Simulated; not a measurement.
The parent structure is NaI in the rock salt structure (space group Fm-3m, No. 225; a = 6.528 Å). Axes: x, y, z lie along the cube axes.

The values are results of Kohn–Sham DFT with the PBE functional, run with PAW and 420 eV plane waves, spin-orbit coupling left out, not measurements.

Strains are applied to the cell and any free atomic positions relax; under biaxial strain the out-of-plane vector relaxes too.

One change was made to it. Results:

The pressure (mean of the normal stresses, compression positive) increases by 0.22 GPa to 0.23 GPa; the valence-band top at Γ (three highest levels, from the VBM) becomes 0.00, 0.00, -0.10 eV (base: 0.00, 0.00, 0.00 eV).

Task: Name the change that was made.
(A) biaxial strain +0.42 %, plane normal [111], relaxed out of plane
(B) biaxial strain +2.50 %, plane normal [111], relaxed out of plane
(C) biaxial strain +1.25 %, plane normal [111], relaxed out of plane
(D) biaxial strain −2.50 %, plane normal [111], relaxed out of plane
(E) biaxial strain −1.25 %, plane normal [111], relaxed out of plane

Result: E, biaxial strain −1.25 %, plane normal [111], relaxed out of plane. For comparison, the valence-band top at Γ in the other runs: biaxial strain +1.25 %, plane normal [111], relaxed out of plane gives 0.00, -0.09, -0.09 eV; biaxial strain +2.50 %, plane normal [111], relaxed out of plane gives 0.00, -0.18, -0.18 eV; biaxial strain −2.50 %, plane normal [111], relaxed out of plane gives 0.00, 0.00, -0.22 eV; biaxial strain +0.42 %, plane normal [111], relaxed out of plane gives 0.00, -0.03, -0.03 eV.

With I present, leaving out spin-orbit coupling can change the band edges. The levels and masses belong to the bands next to the band gap. Whether these cells are dynamically stable was not tested.
